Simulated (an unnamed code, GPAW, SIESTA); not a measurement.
**WSe₂ monolayer in vacuum (P-6m2, 3 atoms in the cell) computed with different codes at matched settings**

Self-consistent single point. The pressures are averaged over the whole cell, vacuum included, so they depend on its height and aren't those of bulk WSe₂.

```yaml
crystal:
  lattice:
    - [3.28974, 0.00000, 0.00000]
    - [-1.64487, 2.84900, 0.00000]
    - [0.00000, 0.00000, 16.51655]
  atoms:
    - { symbol: W, position: [0.00000, 0.00000, 0.00000] }
    - { symbol: Se, position: [0.33333, 0.66667, 0.09979] }
    - { symbol: Se, position: [0.33333, 0.66667, 0.90021] }
```

Shared settings, as the unnamed code writes them: kpoints.mp_grid.grid = 8 8 2; scf.occupations.method = fermi_dirac; scf.occupations.width = 0.05 eV. Potentials and cutoffs stand in the table.

```json
[
 {"code": "SIESTA", "model": "LDA PW92+U, numerical atomic orbitals DZP, PseudoDojo LDA standard norm-conserving potentials (rewritten from UPF to PSML)", "pressure (GPa)": "1.09", "largest force (eV/Å)": "0.866", "cutoff": "grid 350 Ry"},
 {"code": "unnamed code", "model": "LDA (PW92)+U, PAW files made with PBE", "pressure (GPa)": "-0.76", "largest force (eV/Å)": "0.000", "cutoff": "420 eV"},
 {"code": "GPAW", "model": "LDA (Perdew-Wang 92)+U, GPAW PAW datasets LDA (gpaw-data 1.0.1)", "pressure (GPa)": "-0.37", "largest force (eV/Å)": "0.143", "cutoff": "600 eV"}
]
```

Hubbard term: [{species: W, l: d, u_eff: 4.0}] eV.

On the unnamed code's run: spin-orbit coupling is off. Spin polarisation is off. The U value is a test value, and with U on an open shell several self-consistent states can exist.

The spread over the programs that give each value: pressure within 1.85 GPa; largest force within 0.866 eV/Å.

SIESTA uses small atom-centred bases, whose incompleteness enters pressures, forces and empty levels differently from a plane-wave cutoff. The unnamed code's pressure is given at a fixed set of plane waves, as the other plane-wave codes print theirs. The same U acts on different projectors in each program, which moves gaps, moments and pressures. In the pressure, SIESTA (by 1.66) lies more than 1 GPa from the median of the plane-wave programs. In the force vectors, SIESTA (by 0.794) lies more than 0.08 eV/Å from the median of the plane-wave programs.

This mesh misses zone-boundary points where a band edge of such crystals can lie, so no gaps are given.

The starting cell comes from a database of computed structures (which also holds hypothetical and non-ambient phases and stackings), without a prior relaxation at this level. Its lattice was rescaled by a random factor within 2.5 % of one.

Keys are those of the unnamed code.
